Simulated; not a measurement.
**(Mo,W): MoW**

A 16-atom cell of (Mo,W) started in the body-centred cubic structure, site fractions Mo 0.500, W 0.500, short-range order 0.00 among the nearest mixed sites of the first mixed sublattice (0 is random, a negative value favours unlike neighbours), space group P1 at the end.

The mixing enthalpy is taken against the end members in the body-centred cubic type, relaxed in the same cell and mesh. The bond rows take the first and second neighbour shells of the body-centred cubic lattice together, so their averages differ mainly by the share of second neighbours, not because unlike bonds are longer.

Computed with PBE (plane waves to 420 eV, PAW). Scalar-relativistic, without spin–orbit coupling; the runs are not spin-polarised; with elements this heavy it can move edges by tenths of an eV. Its k-point mesh 5×6×5, Fermi–Dirac width 0.05 eV.

```
Item                                                                                                    Value
----------------------------------------------------------  -------------------------------------------------
volume per atom                                                                                      15.97 Å³
Mo–W bonds (within 1.22 times the sum of covalent radii)         2.938 Å on average, from 2.743 to 3.180 (58)
Mo–Mo bonds (within 1.22 times the sum of covalent radii)        2.921 Å on average, from 2.741 to 3.176 (27)
W–W bonds (within 1.22 times the sum of covalent radii)          2.922 Å on average, from 2.745 to 3.179 (27)
mixing enthalpy per site of the mixed sublattice                                                       -3 meV
departure of the mean lattice parameter from Vegard's line  under 0.15 %, inside the noise of the relaxations
```

```xyz
16
Lattice="1.5777 -4.7649 -4.7612 4.7630 1.5967 4.7627 -4.7617 -4.7654 1.5781" Properties=species:S:1:pos:R:3 pbc="T T T"
Mo    -1.5969    -7.9399    -1.5930
Mo    -0.0071    -6.3532    -3.1784
W     -3.1816    -6.3499    -0.0072
W     -1.5905    -4.7667    -1.5898
Mo    -0.0071    -6.3506    -0.0049
Mo     1.5802    -4.7643    -1.5867
W     -1.5890    -4.7601     1.5773
Mo    -0.0019    -3.1747    -0.0043
W      1.5807    -4.7586     1.5850
W      3.1699    -3.1737     0.0004
Mo     0.0000     0.0013    -0.0005
Mo    -0.0024    -3.1712     3.1670
W      1.5837    -1.5826     1.5839
W      4.7588    -1.5831     1.5887
Mo     1.5879    -1.5788     4.7568
W      3.1760     0.0058     3.1716
```
